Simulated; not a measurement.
Take ScCuO2 (space group P6_3/mmc, No. 194; a = 3.203 Å, c = 11.284 Å) as the base.

Computed with Kohn–Sham DFT with the PBEsol functional, run with PAW and 420 eV plane waves, without spin-orbit coupling.

Before the change:

- Band gap = 2.33 eV
- Gap character = direct at M
- Smallest direct gap = 2.33 eV

One thing is altered: every lattice vector is stretched by 3.00 %; the atoms relax in the strained cell.

Q: Predict the new band gap, gap character and smallest direct gap.

A: The band gap falls by 0.04 eV (2.33 eV → 2.29 eV); the gap character changes from direct at M to indirect, M → Γ; the smallest direct gap shrinks by 0.01 eV, from 2.33 eV to 2.32 eV.

No phonon test of stability was made. No Hubbard U is applied. All final runs are without spin polarisation.
